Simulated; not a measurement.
## SnTe: response to strain

Start from SnTe in the rock salt structure (space group Fm-3m, No. 225; a = 6.4092 Å). Axes: x, y, z lie along the cube axes.

Strains are applied to the cell and any free atomic positions relax; under biaxial strain the out-of-plane vector relaxes too.

All numbers come from PBE (PAW; 420 eV plane waves; no spin-orbit coupling).

| variant | space group | band gap | shortest interatomic distance |
|---|---|---|---|
| base | Fm-3m (No. 225) | 0.05 eV | 3.205 Å |
| biaxial strain +1.55 %, plane normal [001], relaxed out of plane | I4/mmm (No. 139) | 0.12 eV | 3.202 Å |
| biaxial strain −3.24 %, plane normal [111], relaxed out of plane | R-3m (No. 166) | zero | 3.171 Å |
| isotropic strain +1.49 % | Fm-3m (No. 225) | 0.17 eV | 3.252 Å |
| isotropic strain +1.72 % | Fm-3m (No. 225) | (withheld) | 3.260 Å |
| isotropic strain +2.01 % | Fm-3m (No. 225) | 0.21 eV | 3.269 Å |
| uniaxial strain ε_yy = −2.32 % | I4/mmm (No. 139) | zero | 3.130 Å |
| uniaxial strain ε_yy = −0.85 % | I4/mmm (No. 139) | zero | 3.177 Å |
| uniaxial strain ε_yy = −0.13 % | I4/mmm (No. 139) | zero | 3.200 Å |
| tensor shear ε_xz = +1.43 % | Immm (No. 71) | zero | 3.205 Å |

Q: Complete the table.

A: 
- isotropic strain +1.72 %, band gap: 0.19 eV

Spin-orbit coupling, missing from the scalar runs, can matter with Te. Whether these cells are dynamically stable was not tested. The final runs are not spin-polarised. Gaps under 0.05 eV, about the width of the smearing, are given as zero, so a zero next to the base's 0.05 eV need not mean that the gap has closed. The zero or small gap of SnTe can change with the level of theory.
